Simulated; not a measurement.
Most stable of the computed structures of the (000-1) surface of wurtzite CdSe (Se plane on top) against the chemical potentials. Δμ(H) counts from half an H2 molecule at 0 K; Δμ(Cd) runs from -1.26 eV (Se-rich) to 0 (Cd-rich), a span set by the bulk's formation energy. Candidates: 2x2 Se adatom at H3; 2x2 with 2 H on 4 top atoms; 2x2 Se adatom at T1 [spin, 1.8 μB a cell]; Cd trimer, 2x2; 2x2 Se vacancy [spin start, no net moment]; H on every top atom; Se trimer, 2x2 (like top atoms buckled by 0.4 Å); relaxed from the ideal Se-terminated 1x1; 2x2 with 1 H on 4 top atoms [spin start, no net moment]; 2x2 with 3 H on 4 top atoms [spin start, no net moment]; 2x2 Cd adatom at T4 (3 Cd–Se bonds formed). Reservoirs: Cd: hcp Cd, Se: trigonal Se. These are constructed structures in small cells; real faces may alloy, dewet or reconstruct in larger ones, and not all known structures of the face are among them. Slabs of about 15 Å with all that they carry, Fermi-Dirac smearing of 0.025 eV. Bottom of the slabs: H caps. Relaxed from the named starts with such symmetry as they have, on meshes of like density; energies extrapolated to zero smearing; no spin-orbit coupling, no U. Spin-polarised runs, if any, are marked in brackets, and their order is one that fits the cell; the others ran without spin.

Method: PBE (plane waves to 420 eV, PAW).

| Δμ(H) (eV) | Δμ(Cd) = -1.26 eV | Δμ(Cd) = -0.95 eV | Δμ(Cd) = -0.63 eV | Δμ(Cd) = -0.32 eV | Δμ(Cd) = 0.00 eV |
|---|---|---|---|---|---|
| -2.0 | 2x2 Se vacancy | 2x2 Se vacancy | 2x2 Se vacancy | ? | 2x2 Se vacancy |
| -1.5 | 2x2 Se vacancy | 2x2 Se vacancy | 2x2 Se vacancy | 2x2 Se vacancy | 2x2 Se vacancy |
| -1.0 | 2x2 Se vacancy | ? | 2x2 Se vacancy | 2x2 Se vacancy | 2x2 Se vacancy |
| -0.5 | 2x2 with 2 H on 4 top atoms | 2x2 Se vacancy | 2x2 Se vacancy | 2x2 Se vacancy | 2x2 Se vacancy |
| 0.0 | 2x2 with 2 H on 4 top atoms | ? | 2x2 with 2 H on 4 top atoms | 2x2 with 2 H on 4 top atoms | 2x2 Se vacancy |

Task: What belongs in the gaps?

Result: 
- -2.0, Δμ(Cd) = -0.32 eV: 2x2 Se vacancy
- -1.0, Δμ(Cd) = -0.95 eV: 2x2 Se vacancy
- 0.0, Δμ(Cd) = -0.95 eV: 2x2 with 2 H on 4 top atoms
